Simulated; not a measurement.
Model: Si(100) 2x1 dimer surface, one row of 4 dimers, 5 layers, bottom layer H-capped and fixed, every top atom capped by H; cell 7.7 x 15.3 Å; two neighbouring H replaced by OH; about 5 Å thick over the host's atoms, 24 atoms held; the lower dihydride is canted and the layers over it are shifted sideways by a few tenths of an Å, alike in all states. The numbers are results of PBE-D3(BJ) (plane waves to 420 eV, PAW), not measurements. k mesh 2 x 1 x 1. The slab states were run without spin polarisation. No Hubbard U. A thicker slab, a larger cell or a denser mesh can move such energies by a tenth of an eV or more. No zero-point or entropy terms are included. Each state was relaxed from one prepared geometry.

One H2O a cell is brought to the surface left by an earlier step (TiF4 exchanges a ligand with a surface O-H group and HF forms), after HF has left. Relaxed result near the molecule:

```csv
atom,x (Å),y (Å),z (Å)
H(31),4.633,4.468,8.998
O(62),4.662,8.254,9.122
O(64),8.873,8.334,9.235
H(65),8.177,7.717,9.535
Ti(a0),5.141,7.565,10.689
F(a1),3.815,6.384,10.966
F(a2),5.193,9.022,11.738
F(a4),6.745,6.851,10.235
O(b0),5.712,6.637,12.805
H(b1),5.659,7.373,13.436
H(b2),4.978,6.041,13.033
```

**Question.** What is the adsorption energy against the free H2O and the slab before, and how much of it is dispersion?

**Answer.** -0.44 eV (negative: bound); the D3 term gives -0.08 eV of it. Bonds to the surface: Ti(a0)-O(b0) 2.38 Å.

Here TiF4 is the monomer.
